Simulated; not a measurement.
**(Ru,Co): CoRu**

A 16-atom cell of (Ru,Co) started in the hexagonal close-packed structure, site fractions Ru 0.500, Co 0.500, short-range order 0.00 among the nearest mixed sites of the first mixed sublattice (0 is random, a negative value favours unlike neighbours), space group P1 at the end.

The mixing enthalpy is taken against the end members in the hexagonal close-packed type, relaxed in the same cell and mesh.

All values below come from PBE (plane waves to 420 eV, PAW). No spin–orbit coupling. Its k-point mesh 6×6×6, Fermi–Dirac width 0.05 eV.

The volume per atom comes out as 12.33 Å³, the Co–Ru bonds (within 1.22 times the sum of covalent radii) is 2.588 Å on average, from 2.526 to 2.686 (48) and the Ru–Ru bonds (within 1.22 times the sum of covalent radii) comes out as 2.659 Å on average, from 2.544 to 3.553 (25); the pair at 3.553 Å is a second neighbour that the cutoff lets in, not a bond, and it raises this average. The Co–Co bonds (within 1.22 times the sum of covalent radii) is 2.578 Å on average, from 2.502 to 2.652 (24) and the mixing enthalpy per site of the mixed sublattice comes out as 114 meV. The departure of the mean lattice parameter from Vegard's line is +0.2 %.

```yaml
crystal:
  lattice:
    - [0.00210, -4.53574, -4.15381]
    - [-0.03550, 4.53415, -4.15208]
    - [5.25570, -0.02092, 4.17376]
  atoms:
    - { symbol: Co, position: [0.58584, 0.41832, 0.25128], spin: 1.7 }
    - { symbol: Ru, position: [0.21426, 0.54908, 0.00957] }
    - { symbol: Co, position: [0.70448, 0.04324, 0.00125], spin: 1.7 }
    - { symbol: Co, position: [0.33529, 0.15921, 0.75041], spin: 1.7 }
    - { symbol: Co, position: [0.45463, 0.79281, 0.50018], spin: 1.7 }
    - { symbol: Ru, position: [0.95544, 0.28869, 0.49232] }
    - { symbol: Co, position: [0.08092, 0.91360, 0.25117], spin: 1.7 }
    - { symbol: Ru, position: [0.83602, 0.66865, 0.75067] }
    - { symbol: Ru, position: [0.53570, 0.20014, 0.49279] }
    - { symbol: Ru, position: [0.16925, 0.32840, 0.24821] }
    - { symbol: Co, position: [0.66984, 0.83138, 0.25064], spin: 1.7 }
    - { symbol: Co, position: [0.29834, 0.96348, 0.00191], spin: 1.7 }
    - { symbol: Ru, position: [0.41521, 0.59088, 0.75349] }
    - { symbol: Ru, position: [0.91582, 0.07889, 0.74577] }
    - { symbol: Co, position: [0.04188, 0.71294, 0.49698], spin: 1.7 }
    - { symbol: Ru, position: [0.78708, 0.46028, 0.00335] }
```
